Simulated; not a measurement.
Cell and atoms of amorphous Si$_{24}$O$_{51}$Lu$_{2}$:

```xyz
77
Lattice="10.4315 -0.1368 -0.0147 -0.1368 10.8411 -0.3406 -0.0147 -0.3406 10.2537" Properties=species:S:1:pos:R:3 pbc="T T T"
Si     9.8236     9.0552     2.1001
Si     4.2670     6.7772     0.5251
Si     5.8624     4.4796     3.7083
Si     1.0173     7.2253     7.7804
Si     0.1946     2.6611     5.2626
Si     8.3925     3.7815     8.5374
Si     4.5218     2.1154     0.1103
Si     1.0204     4.1418     7.8402
Si     5.1151     0.5066     7.6510
Si     2.2816     9.0210     3.3976
Si     7.1194    10.3695     3.1953
Si     4.6133    -0.1196     2.3589
Si     4.2402     6.9302     3.5366
Si     9.0397     7.6263     6.0377
Si     2.4680     9.6222     6.3764
Si     0.1332     3.2291     2.3079
Si     5.5941     1.5069     4.6078
Si     8.3861     4.7367     5.7172
Si    10.4104     0.5071     0.3891
Si     2.3668     4.3033     0.3529
Si     6.5673     8.0570     4.7904
Si     6.3641     4.4956     0.5326
Si     8.1031     0.6238     8.4811
Si    10.0727    10.4744     5.9579
O      4.4423     0.7507     3.7165
O     10.2962     0.9130     5.2799
O      2.9644     5.7745     0.6871
O      7.8879     4.7307     7.2704
O      7.7675     4.3047     9.9676
O      5.4292     5.6976    -0.0313
O      9.8697     7.4422     7.4023
O      4.4171     0.6677     0.9270
O      7.0689     1.1057     3.9885
O      4.7962     7.1968     2.0396
O      5.3643     3.0437     4.1898
O      7.1261     4.8452     4.6843
O      9.6583     8.9812     5.3162
O      4.9582     7.7277     4.7862
O      1.3682     0.1908     9.8727
O      5.9182     2.9289     0.3957
O     10.0030     3.8763     8.5807
O      4.4303     1.5006     8.7627
O      1.2541     5.6685     7.3200
O      1.1279     3.1236     6.5468
O      6.5577     4.7193     2.1927
O      3.3858     3.0776     0.7129
O     -0.1000     9.9539     0.7555
O      2.0953     3.7887     8.9980
O      0.8451     2.9629     3.8013
O      3.8373    10.1570     7.1266
O      1.1199    10.5078     6.6678
O     10.3398     1.6329     1.5746
O      2.6668     7.4321     3.5100
O      5.3648     1.2634     6.2081
O      9.2625     3.9815     2.5367
O      8.5942     9.9870     2.6737
O      4.5024     5.3495     3.8570
O      1.1049     4.1091     1.3284
O      6.5613     0.0277     8.3005
O      1.1765     7.5758     9.3197
O      8.9247     0.3012     9.8579
O      2.1063     8.1123     6.8802
O      5.9641    10.0509     2.0401
O      9.0032    -0.0423     7.3159
O      7.2326     7.3307     3.5434
O      3.9406     8.1293    -0.2575
O      7.9353     2.2427     8.2704
O      0.7375     9.2942     3.0810
O      9.2429     6.1234     5.2186
O      7.4084     7.7288     6.1886
O      3.1303     9.7080     2.0861
O      6.6957     9.6745     4.6088
O      9.5415     7.5114     1.8448
O      2.7389     9.7309     4.7719
O      9.2366     3.3958     5.4454
Lu     8.6058     5.9546     2.7963
Lu     2.2196     9.4842    -0.1445
```

Level of theory: PBE, scalar-relativistic without spin-orbit coupling (plane waves to 420 eV, PAW).

It comes from a melt-quench run on a machine-learned potential (CHGNet), relaxed afterwards by DFT. O atoms were pushed apart under 1.9 Å during the dynamics, to hinder bonds among them. The hot cell started wider than the set density and was brought back towards it in steps. It is the lowest in DFT energy of 2 quenches. It is a model cell: composition and starting density were chosen by hand, and all elements were melted together. No dispersion term was used. Its density started from a set value of 2.64 and ended at 2.64 g/cm³. Cooling (nominally 400 K/ps over its main leg) ran many orders faster than in experiment, which tends to leave more defects and strain. One small periodic cell is one sample of the glass; other quenches scatter about these values. The volume was held where the preparation left it and the shape relaxed, at a PBE pressure of -0.7 GPa (tension). Stress components on the final sampling reach 0.8 GPa.

Neighbours within Si-Si 2.60 Å, Si-O 1.90 Å, Si-Lu 3.28 Å, O-O 1.58 Å, O-Lu 2.78 Å, Lu-Lu 4.11 Å count as bonded. Two cations that share two anions don't count as bonded, nor two that share one unless they lie closer than Si-Si 2.38 Å, Si-Lu 3.19 Å, Lu-Lu 4.00 Å.

Question: Give the coordination numbers, mean bond lengths and angles.

Answer: 
| Quantity | Result |
|---|---|
| Mean coordination of Si by anions | 4.00 (24 with 4) |
| Mean coordination of O | 2.10 (46 with 2, 5 with 3) |
| Mean coordination of Lu by anions | 5.50 (1 with 5, 1 with 6) |
| Mean Si-O bond | 1.640 Å (spread 0.026 Å, 96 counted) |
| Mean O-Lu bond | 2.294 Å (spread 0.213 Å, 11 counted) |
| Bond angle at Si | mean 109.5°, spread 5.2° |
| Bond angle at O | mean 133.7°, spread 17.5° |
| Bond angle at Lu | mean 100.5°, spread 29.6° |

Question: Which atoms depart from the most common coordination of their element?

Answer: O36 has 3 (Si18 1.63 Å, Si3 1.64 Å, Lu76 2.64 Å); O45 has 3 (Si3 1.68 Å, Si22 1.69 Å, Lu76 2.47 Å); O47 has 3 (Si1 1.64 Å, Si19 1.68 Å, Lu77 2.53 Å); O69 has 3 (Si18 1.70 Å, Si14 1.72 Å, Lu76 2.51 Å); O71 has 3 (Si12 1.69 Å, Si10 1.71 Å, Lu77 2.42 Å). Lu has no most common coordination: Lu76 has 6 and Lu77 has 5 (O60 2.03 Å, O66 2.19 Å, O39 2.20 Å, O71 2.42 Å, O47 2.53 Å).

Question: List the pairs of like atoms that count as bonded by the rules above.

Answer: There are none by these rules.
